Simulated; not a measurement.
Given:

A slab with vacuum along the third vector:

```xyz
10
Lattice="2.5668 0.0000 0.0000 -1.2834 2.2229 0.0000 0.0000 0.0000 35.0000" Properties=species:S:1:pos:R:3 pbc="T T T"
Cu     0.0000     1.4819     8.0846
Cu     1.2834     0.7410    10.1628
Cu     0.0000     0.0000    12.2532
Cu     0.0000     1.4819    14.3537
Cu     1.2834     0.7410    16.4498
Cu     0.0000     0.0000    18.5502
Cu     0.0000     1.4819    20.6463
Cu     1.2834     0.7410    22.7468
Cu     0.0000     0.0000    24.8372
Cu     0.0000     1.4819    26.9154
```

Slab: 10 atoms, 18.9 Å thick at the start; k 17x17x1, smearing 0.1 eV, dipole-corrected; all atoms relaxed; symmetry of the start imposed; no spin, no spin-orbit, no U.

Predict the work function of the top face from the program with PBE.

4.81 eV

Estimate the surface energy (mean of both faces) that PBE returns for this input.

1.32 J/m²
